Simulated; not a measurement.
A structure of Ca 3C slid on a slip plane off equilibrium:

```yaml
crystal:
  lattice:
    - [3.90912, 0.00000, 0.00000]
    - [-1.95456, 3.38540, 0.00000]
    - [0.00000, 0.90277, 28.72606]
  atoms:
    - { symbol: Ca, position: [0.00000, 0.00000, 0.00000] }
    - { symbol: Ca, position: [0.31852, 0.63704, 0.11111] }
    - { symbol: Ca, position: [0.63704, 0.27407, 0.22222] }
    - { symbol: Ca, position: [0.95556, 0.91111, 0.33333] }
    - { symbol: Ca, position: [0.27407, 0.54815, 0.44444] }
    - { symbol: Ca, position: [0.59259, 0.18518, 0.55556] }
    - { symbol: Ca, position: [0.91111, 0.82222, 0.66667] }
    - { symbol: Ca, position: [0.22963, 0.45926, 0.77778] }
    - { symbol: Ca, position: [0.54815, 0.09629, 0.88889] }
```

Method: PBE (plane waves to 420 eV, PAW). No spin–orbit coupling. Its k-point mesh 21×21×3, Fermi–Dirac width 0.05 eV.

Problem. What forces act on the atoms (eV/Å, in the order given)?

Solution. 
| atom | Fx | Fy | Fz |
|---|---|---|---|
| Ca1 | 0.000 | -0.036 | 0.061 |
| Ca2 | 0.000 | 0.003 | 0.002 |
| Ca3 | 0.000 | -0.001 | 0.001 |
| Ca4 | 0.000 | -0.001 | 0.000 |
| Ca5 | 0.000 | 0.000 | 0.000 |
| Ca6 | 0.000 | 0.001 | 0.000 |
| Ca7 | 0.000 | 0.001 | -0.001 |
| Ca8 | 0.000 | -0.003 | -0.002 |
| Ca9 | 0.000 | 0.036 | -0.061 |
